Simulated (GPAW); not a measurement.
## GPAW on CeAl2 (Fd-3m, 6 atoms in the cell)

The first run did not converge. Several remedies were tried. Method: DFT LDA (Perdew-Wang 92), plane waves, GPAW PAW datasets LDA (gpaw-data 1.0.1).

Input:

```python
from ase import Atoms
from ase.units import GPa
from gpaw import GPAW, PW, FermiDirac

atoms = Atoms(['Ce', 'Ce', 'Al', 'Al', 'Al', 'Al'],
              cell=[[0.000000, 3.973750, 3.973750],
                    [3.973750, 0.000000, 3.973750],
                    [3.973750, 3.973750, 0.000000]],
              scaled_positions=[[0.500000, 0.500000, 0.500000],
                                [0.750000, 0.750000, 0.750000],
                                [0.125000, 0.125000, 0.125000],
                                [0.625000, 0.125000, 0.125000],
                                [0.125000, 0.125000, 0.625000],
                                [0.125000, 0.625000, 0.125000]],
              pbc=True)

atoms.set_initial_magnetic_moments([1.0, 1.0, 0.0, 0.0, 0.0, 0.0])

calc = GPAW(spinpol=True,
            mode=PW(800),
            xc='LDA',
            kpts=(4, 4, 4),
            occupations=FermiDirac(0.05),
            nbands=-10,
            convergence={'density': 1e-05},
            symmetry={'symmorphic': False, 'tolerance': 0.0005},
            maxiter=120)

atoms.calc = calc

energy = atoms.get_potential_energy()
print('Energy (eV):', round(energy, 6))
forces = atoms.get_forces()
print('Forces (eV/Ang):')
print(forces.round(5))
stress = atoms.get_stress()
print('Stress (GPa, Voigt):', (stress / GPa).round(4))
```

Log, with long lists cut:

```
     iter     time        total  log10-change:  magmom
                         energy   eigst   dens
iter:   1 --:--:--   -47.594390                   +1.9985
iter:   2 --:--:--   -28.164193   -0.06  -0.60    +8.2115
iter:   3 --:--:--   -25.307570   +0.26  -0.98    +6.9657
iter:   4 --:--:--   -29.184500   +0.39  -1.09    +5.8479
iter:   5 --:--:--   -32.103880   -0.17  -1.09    +6.1842
   [... 42 lines left out ...]
iter:  48 --:--:--   -32.464336   -1.27  -1.65    -0.0033
iter:  49 --:--:--   -32.460958   -1.60  -1.74    -0.0037
iter:  50 --:--:--   -32.366379   -1.66  -1.73    -0.0037
iter:  51 --:--:--   -32.373675   -1.89  -1.92    -0.0044
iter:  52 --:--:--   -32.382560c  -2.08  -1.92    -0.0065
   [... lines left out ...]
iter: 119 --:--:--   -32.394280c  -7.33  -5.71c   +0.0000
iter: 120 --:--:--   -32.394280c  -7.34  -5.67c   +0.0000

Did not converge!

Here are some tips:

1) Make sure the geometry and spin-state is physically sound.
2) Use less aggressive density mixing.
3) Solve the eigenvalue problem more accurately at each scf-step.
4) Use a smoother distribution function for the occupation numbers.
5) Try adding more empty states.
6) Use enough k-points.
7) Don't let your structure optimization algorithm take too large steps.
8) Solve the Poisson equation more accurately.
9) Better initial guess for the wave functions.

See details here:

    https://gpaw.readthedocs.io/documentation/convergence.html
Traceback (most recent call last):
   [... frames left out ...]
gpaw.KohnShamConvergenceError: Did not converge!  See text output for help.
```

**Question.** Which changes of the SCF settings fix it?

**Answer.** Several could match; the one computed here: Convergence came with: mixer.beta: default → 0.05; mixer.nmaxold: default → 12. GPAW's default beta for periodic cells is already 0.05, so the only real change is the longer mixing history. The first run was close: at its limit of 120 iterations, energy and density had converged and only the eigenstates had not, so a higher `maxiter` may do as well.

```tsv
change	ending	iterations	free energy with smearing (eV/atom)	net moment (μB/atom)
mixer.beta: default → 0.05; mixer.nmaxold: default → 3	not converged	120	–	–
mixer.beta: default → 0.3	not converged	120	–	–
mixer.method: default → separate	not converged	120	–	–
mixer.beta: default → 0.05; mixer.nmaxold: default → 12	converged	107	-5.4089	0.00
occupations.width: 0.05 eV → 0.2 eV	not converged	120	–	–
```

The log's total energy is extrapolated to zero smearing, so it differs from the free energy in the table. The net moment vanishes in this LDA run, while real CeAl2 has local 4f moments.

The starting cell comes from a database of computed structures (which also holds hypothetical and non-ambient phases and stackings), without a prior relaxation at this level.
